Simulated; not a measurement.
## CsCl-type ScAg

Calculation: rVV10 (PAW).

Run with plane-wave cutoff 500 eV, no spin polarisation, scalar-relativistic PAW data made under PBE.

Cell (relaxed at this level):

```yaml
crystal:
  lattice:
    - [3.44272, 0.00000, 0.00000]
    - [0.00000, 3.44272, 0.00000]
    - [0.00000, 0.00000, 3.44272]
  atoms:
    - { symbol: Sc, position: [0.00000, 0.00000, 0.00000] }
    - { symbol: Ag, position: [0.50000, 0.50000, 0.50000] }
```

```
Quantity                               Result
------------------------------  -------------
equilibrium volume per atom     20.40 Å³/atom
equilibrium lattice constant a        3.443 Å
```

The computed numbers hold no vibrational or temperature effects.

Cost on a shared machine: around 50 core-seconds (rough).

The program is a quantum-chemistry and plane-wave code.
